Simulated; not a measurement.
## A computed series for Mo: response to strain

The reference is Mo in the bcc (W type) structure (space group Im-3m, No. 229; a = 3.151 Å; relaxed with 0.1 eV smearing).

Strains are applied to the cell and any free atomic positions relax.

Calculations: r2SCAN/PAW, no spin-orbit coupling.

Candidates:
(a) isotropic strain +2.00 %
(b) isotropic strain +1.50 %
(c) isotropic strain +0.50 %
(d) isotropic strain +1.00 %
(e) isotropic strain +3.00 %

Notes on the quantities. energy relative to the base: free energy F.

Q: Order them by energy relative to the base, lowest first.

A: (c) isotropic strain +0.50 % (+2.9 meV/atom), (d) isotropic strain +1.00 % (+12 meV/atom), (b) isotropic strain +1.50 % (+26 meV/atom), (a) isotropic strain +2.00 % (+45 meV/atom), (e) isotropic strain +3.00 % (+98 meV/atom)

No phonon test of stability was made. The final runs are not spin-polarised.
